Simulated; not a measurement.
**Os: thickness series**

Base system: Os in the hcp (Mg type) structure (space group P6_3/mmc, No. 194).

```yaml
crystal:
  lattice:
    - [2.75486, 0.00000, 0.00000]
    - [-1.37743, 2.38578, 0.00000]
    - [0.00000, 0.00000, 4.34443]
  atoms:
    - { symbol: Os, position: [0.33333, 0.66667, 0.75000] }
    - { symbol: Os, position: [0.66667, 0.33333, 0.25000] }
```

Cartesian axes are those of the cell as printed.

Free-standing slabs (1 atom(s) a layer) normal to the z axis with 15 Å of vacuum; in-plane cell held at bulk.

Calculations: PBE, scalar-relativistic without spin-orbit coupling, earlier PAW set.

Notes on the quantities. excess energy per area of both faces: slab less bulk energy over the cell's area: twice a surface energy; uncertain by up to 0.2 J/m²; layer's space group: with vacuum.

| variant | excess energy per area of both faces | layer's space group | shortest interatomic distance | thickness between the outermost nuclei |
|---|---|---|---|---|
| base | – | – | 269.2 pm | – |
| 1 layer | – | P6/mmm (No. 191) | 275.5 pm | – |
| 2 layers | 5.67 J/m² | P-3m1 (No. 164) | 257.3 pm | 2.02 Å |
| 3 layers | 5.7 J/m² | P-6m2 (No. 187) | 263.0 pm | 4.19 Å |
| 4 layers | 6.1 J/m² | P-3m1 (No. 164) | 263.6 pm | 6.39 Å |
| 5 layers | 6.1 J/m² | P-6m2 (No. 187) | 262.4 pm | 8.56 Å |
| 6 layers | 5.9 J/m² | P-3m1 (No. 164) | 262.4 pm | 10.71 Å |
| 7 layers | 6.0 J/m² | P-6m2 (No. 187) | 263.1 pm | 12.90 Å |

The excess energy carries the mismatch between the slab's and the bulk's meshes. Stability against distortions was not tested. All final runs are without spin polarisation.
